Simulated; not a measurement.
For ZnS (P6₃mc, No. 186, 12 atoms in the cell; start mp-9946; 6H polytype, with six ZnS layers along c), PBE (plane waves, PAW) gives:

```
Item                   Result
-------------------  --------
lattice parameter a   3.848 Å
c axis length        18.876 Å
```

Question: What does r²SCAN (PAW) give for the same quantities?

Answer: 
- lattice constant a: 3.809 Å (shrinks by 1.0 %)
- lattice parameter c: 18.691 Å (drops by 1.0 %)

Changes are worked out from the printed values.

Unless a cell is named, each level is at its own relaxed cell (PBE 20.17, r²SCAN 19.57 Å³/atom).

Caveats: the relaxation could not lower the start's symmetry, so the cell can be a saddle point above a distorted one (PBE, r²SCAN). The program's density-functional and Hartree–Fock values are scalar-relativistic unless marked +SOC, with PAW data made under PBE.

A start named mp-… is a Materials Project structure, which need not be a measured phase.
